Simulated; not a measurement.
Consider a 12-atom supercell of Nb in the bcc (W type) structure (space group Im-3m, No. 229) at its relaxed geometry.

```
Nb
1.0
   -3.30269     3.30269     3.30269
    3.30269    -3.30269     3.30269
    4.95404     4.95404    -1.65135
Nb
12
Direct
  0.00000   0.00000   0.00000
  0.00000   0.50000   0.00000
  0.50000   0.00000   0.00000
  0.50000   0.50000   0.00000
  0.33333   0.33333   0.33333
  0.16667   0.16667   0.66667
  0.33333   0.83333   0.33333
  0.16667   0.66667   0.66667
  0.83333   0.33333   0.33333
  0.66667   0.16667   0.66667
  0.83333   0.83333   0.33333
  0.66667   0.66667   0.66667
```

Level of theory: r2SCAN, no spin-orbit coupling.

For the base:

* **Mean distance from the defect site to its nearest host atoms**: 2.86 Å
* **Pressure**: 0.3 GPa

It is then changed as follows: a neutral Ta on a Nb site (arrangement B), atoms relaxed at fixed cell, starting from a slightly rattled geometry.

Tabulated Pauling electronegativity and covalent radius: Nb 1.60, 1.64 Å; Ta 1.50, 1.70 Å.

Question: How does this affect the mean distance from the defect site to its nearest host atoms?

Answer: The mean distance from the defect site to its nearest host atoms is nearly the same (2.86 Å against 2.87 Å).

Question: What does the calculation give for the pressure after the change?

Answer: The pressure stays essentially unchanged (0.3 GPa against 0.4 GPa).

Question: How does this affect the largest displacement of a host atom from its site in the perfect cell?

Answer: The largest displacement of a host atom from its site in the perfect cell amounts to 0.02 Å.

The cell is small, so the values are those of an ordered compound at a high defect concentration; dilute-limit values will differ. All final runs are without spin polarisation. The defect cell is not spin-polarised.
